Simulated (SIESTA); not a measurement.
Worked example: self-consistent single point of BaSn (Cmcm, 4 atoms in the cell) in SIESTA.

Computed with GGA PBEsol with spin-orbit coupling, numerical atomic orbitals TZP, PseudoDojo PBEsol fully relativistic norm-conserving potentials (rewritten from UPF to PSML) (SIESTA 5.4.2).

```
BaSn
1.0
    2.68307    -6.36291     0.00000
    2.68307     6.36291     0.00000
    0.00000     0.00000     4.71514
Ba Sn
2 2
Direct
  0.13558   0.86442   0.25000
  0.86442   0.13558   0.75000
  0.42794   0.57206   0.25000
  0.57206   0.42794   0.75000
```

Reference input (self-consistent single point, DFT, GGA PBEsol, numerical atomic orbitals TZP, PseudoDojo PBEsol standard norm-conserving potentials (rewritten from UPF to PSML)): XC.functional = GGA; XC.authors = PBEsol; potentials = PseudoDojo PBEsol standard; PAO.BasisSize = TZP; PAO.EnergyShift = 0.01 Ry; MeshCutoff = 400 Ry; kgrid.MonkhorstPack = 5 5 5; OccupationFunction = FD; ElectronicTemperature = 50 meV; MaxSCFIterations = 150; SCF.Mixer.Method = Pulay; SCF.Mixer.Weight = 0.25. This run's input differs from it in these lines:

```diff
@@ -1,2 +1,2 @@
-# files in the folder: Ba.psml Sn.psml (PseudoDojo PBEsol standard)
+# files in the folder: Ba.psml Sn.psml (PseudoDojo PBEsol fully relativistic)
 SystemName  BaSn
@@ -36,2 +36,9 @@
 ElectronicTemperature        50.0 meV
+Spin                         spin-orbit
+%block DM.InitSpin
+  1 0.00 0.00 0.00
+  2 0.00 0.00 0.00
+  3 0.00 0.00 0.00
+  4 0.00 0.00 0.00
+%endblock DM.InitSpin
```

Output (repeated stretches shortened):

```
        iscf     Eharris(eV)        E_KS(eV)     FreeEng(eV)     dDmax    Ef(eV) dHmax(eV)
   scf:    1    -5793.279901    -5800.033383    -5800.043418  1.089689 -3.565894  2.480659
     spin moment: {S} , |S| = {   -0.00000    0.00000    0.00000 }     0.00000
   scf:    2    -5800.712084    -5800.389327    -5800.403807  0.058992 -3.486305  1.523231
     spin moment: {S} , |S| = {    0.00000    0.00000    0.00000 }     0.00000
   scf:    3    -5800.692062    -5800.538935    -5800.553482  0.044556 -3.458556  0.778274
     spin moment: {S} , |S| = {    0.00000    0.00000    0.00000 }     0.00000
   [... lines left out ...]
     spin moment: {S} , |S| = {    0.00000    0.00000    0.00000 }     0.00000
   scf:    8    -5800.582442    -5800.582341    -5800.596414  0.000281 -3.452648  0.001259
     spin moment: {S} , |S| = {    0.00000    0.00000    0.00000 }     0.00000
   scf:    9    -5800.582325    -5800.582342    -5800.596414  0.000115 -3.452748  0.000044
     spin moment: {S} , |S| = {    0.00000    0.00000    0.00000 }     0.00000
   scf:   10    -5800.582343    -5800.582342    -5800.596414  0.000006 -3.452757  0.000041
     spin moment: {S} , |S| = {   -0.00000    0.00000    0.00000 }     0.00000
SCF Convergence by DM+H criterion
max |DM_out - DM_in|         :     0.0000063557
max |H_out - H_in|      (eV) :     0.0000406034
SCF cycle converged after 10 iterations

Using DM_out to compute the final energy and forces

siesta: E_KS(eV) =            -5800.5823

siesta: E_KS - E_eggbox =     -5800.5823

siesta: Atomic forces (eV/Ang):
     1    0.000000   -0.117209   -0.000000
     2    0.000000    0.117209   -0.000000
     3   -0.000000    0.377116    0.000000
     4   -0.000000   -0.377116    0.000000
   Tot   -0.000000   -0.000000   -0.000000
   Max    0.377116
   Res    0.161222    sqrt( Sum f_i^2 / 3N )
   Max    0.377116    constrained

Stress tensor Voigt[x,y,z,yz,xz,xy] (kbar):        1.46      -11.21      -13.77        0.00        0.00       -0.00
(Free)E + p*V (eV/cell)    -5799.8086
   [... lines left out ...]
siesta: FreeEng =     -5800.596414
   [... lines left out ...]
siesta:     0.000911   -0.000000    0.000000
siesta:    -0.000000   -0.006994   -0.000000
siesta:     0.000000    0.000000   -0.008597

siesta: Cell volume =        160.994694 Ang**3

siesta: Pressure (static):
siesta:                Solid            Molecule  Units
siesta:           0.00005329          0.00006221  Ry/Bohr**3
siesta:           0.00489322          0.00571204  eV/Ang**3
siesta:           7.83979599          9.15169937  kBar
```

The run converged in 10 iterations. Against the reference run the pressure goes from 0.94 to 0.78 GPa and the largest force goes from 0.364 to 0.377 eV/Å. The full log also holds: “initDM: WARNING: atom 1 has a closed-shell and cannot be polarized”. The full log also holds: “initDM: WARNING: atom 2 has a closed-shell and cannot be polarized”.

The starting cell comes from a database of computed structures (which also holds hypothetical and non-ambient phases and stackings), without a prior relaxation at this level. Values carry the incompleteness of an atom-centred basis.

Cost on one core of a shared machine: roughly 2 min.
